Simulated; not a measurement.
A computed series for Ca: element substitutions

Consider Ca in the fcc (Cu type) structure (space group Fm-3m, No. 225; a = 5.455 Å).

Each row replaces one element on all its sites; cell and atoms are relaxed.

Levels (PAW): PBEsol (420 eV, spin-orbit coupling left out); r2SCAN (500 eV, without spin-orbit coupling).

Pressures by level, all at the geometries relaxed with PBEsol:

| case | PBEsol | r2SCAN |
|---|---|---|
| base | 0.0 GPa | 1.2 GPa |
| Ca → Be | 0.0 GPa | 1.4 GPa |
| Ca → Ba | 0.0 GPa | 1.2 GPa |
| Ca → Cs | 0.0 GPa | 0.3 GPa |

Single points use the geometry relaxed with PBEsol. Their cutoffs differ, which shifts pressures a little. No phonon test of stability was made. As relaxed here, Be is a hypothetical phase, not in the database extracts checked. For Ba in this form, whether it has been made was not checked. The final runs are not spin-polarised. This is not the structure that Ba has at room temperature and ambient pressure. This is not the structure that Cs has at room temperature and ambient pressure.
